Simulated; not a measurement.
AuAl2: stress against strain

AuAl2 (fluorite, Fm-3m, 18.555 Å³/atom at rest) under an equal strain ε in the (001) plane with the normal axis free, as in a coherent film. PBE in a plane-wave DFT program (PAW, default set), 420 eV, 17×17×17 Γ-centred mesh, Fermi-Dirac smearing 0.10 eV; ions are relaxed within the symmetry of each cell. Stress is positive for a compressed cell.

Here s stands for strain and y for stress xx.

```
strain (%)  stress xx (GPa)
----------  ---------------
-3.00                     ?
-1.50                  1.70
-1.00                  1.15
-0.50                  0.58
0.00                   0.00
0.50                  -0.59
1.00                  -1.19
1.50                  -1.79
```

Q: Fit y against s with a straight line, and predict the withheld value at s = -3.00.

A: Means: s 0, y -0.020. About the means, the sum of products is -8.1600 and the sum of squares of s is 7.0000; the slope is their ratio. Least squares gives y = -0.020 - 1.1657·s. Residuals (row less fit): -0.029, 0.004, 0.017, 0.020, 0.013, -0.004, -0.021; standard error 0.021 (degrees of freedom: 5). The slope gives the biaxial elastic modulus of this plane = 117 ± 0.8 GPa. At the withheld row, y = -0.020 - 1.1657 × (-3.0) = 3.477 GPa. The calculation gives 3.31 GPa, 0.167 GPa below the prediction (3.3 % of the range of y in the table). The row lies outside the fitted rows, so this is an extrapolation. From the scatter of the fitted rows alone, a prediction at this place has a standard error of 0.032 GPa, so the miss is 5.2 times that.

One order more, fitted to all 13 runs of the series, follows each within 0.02, so the miss is the next term of a smooth law. In a metal these values are sensitive to mesh and smearing; energies are taken to zero smearing, stresses follow the free energy. Rows are the converged runs of the series near zero and its far end; series whose fitted rows scatter by over a few per cent of the range, as at a crossing or softening among them, aren't shown in this form. Most that stay on the fit to the last digits aren't either.
